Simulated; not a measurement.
Cost and result by functional for the adsorption energy of H on the 1x1 (10-10) surface of wurtzite AlN (cut with top plane Al + N), one in a 2x1 cell, started at the site 'hollow Al', in the program (plane waves, PAW). Single points on the PBE structure, on one kind of machine; costs are rough ratios of the slab run's core time (references not counted) to the cheapest single point. r2SCAN's cost holds its higher cutoff (500 against 420 eV). Differences are taken against r2SCAN for comparison alone: no measured value is at hand, so the table doesn't rank accuracy. The points keep PBE's geometry, so the relaxation of a polaron and the settling of charge on one site are left out.

Host crystal: wurtzite AlN, with a band gap (PBE, scalar-relativistic without spin-orbit coupling).

Model: 33-atom slab, 8.9 Å thick at the start under the adsorbate (thin: gaps and levels are the slab's own), 3x4x1 mesh, Fermi-Dirac 0.01 eV, dipole correction, 16 atoms held, the rest relaxed; no symmetry held; spin-polarised, ending with about 1.0 μB a cell; orders that need a larger cell were not tried, no spin-orbit, no U, no dispersion correction. At the end it is bonded to N. In PBE it is, or lies within 0.03 eV of, the lowest of the starts that converged. These notes are the PBE run's. r2SCAN: The program's check for a lower electronic state was not made. Adsorption energies are against ½ H2(g). A negative adsorption energy means that the adsorbate is more stable on the surface than in its reference.

| functional | relative cost | adsorption energy (eV) | less r2SCAN (eV) |
|---|---|---|---|
| RPBE | 1 | -0.17 | 0.13 |
| r2SCAN | 2 | -0.30 | 0.00 |
| PBE (the relaxed run's value) | – | -0.23 | 0.07 |

The values span 0.13 eV, while the single points' costs differ by a factor of roughly 2. Differences are of unrounded values.

The program is a quantum-chemistry and plane-wave code.
